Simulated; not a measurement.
System: L1₀ (CuAu-type) TiAl. Method: PBEsol (PAW).

Numerical settings: plane-wave cutoff 520 eV, 22×22×16 k mesh (along the axes of the cell as run), Fermi–Dirac smearing of 0.039 eV (set automatically), no spin polarisation, scalar-relativistic PAW data made under PBE.

Computed at the level's own relaxed cell.

Elastic tensor (GPa, Voigt notation, ions relaxed; axes of the primitive tetragonal cell, whose a axes run along the basal face diagonals of the face-centred tetragonal cell):

```
  203.6    68.4    90.4     0.0     0.0     0.0
   68.4   203.6    90.4     0.0     0.0     0.0
   90.4    90.4   178.4     0.0     0.0     0.0
    0.0     0.0     0.0   120.2     0.0     0.0
    0.0     0.0     0.0     0.0   120.2     0.0
    0.0     0.0     0.0     0.0     0.0    42.6
```

Work out the Voigt, Reuss and Hill averages of the bulk and shear moduli, Young's modulus and Poisson's ratio from the printed constants.

K_V = [C11 + C22 + C33 + 2(C12 + C13 + C23)]/9 = [585.6 + 2 × 249.2]/9 = 120.4 GPa. G_V = [585.6 − 249.2 + 3 × 283.0]/15 = 79.0 GPa. From the compliances S = C⁻¹, K_R = 120.4 and G_R = 64.6 GPa. Hill means: K = 120.4, G = 71.8 GPa. E = 9KG/(3K + G) = 180 GPa, ν = (3K − 2G)/(6K + 2G) = 0.25, K/G = 1.68.

Measured, for comparison: elastic constant C11 187 GPa, elastic constant C12 75 GPa, elastic constant C44 109 GPa, elastic constant C33 183 GPa (0 K, extrapolated to 0 K, Ti-56 at.% Al crystal; axes of the face-centred tetragonal cell; as tabulated in Qi et al. (2023), arXiv:2305.11825). Computed less measured: elastic constant C44 +10 %, elastic constant C33 -3 %. These two are the same on both sets of axes. The measured C11 and C12 can't be set directly against the printed ones, since the axes are turned about c; the computed tensor would first have to be rotated.
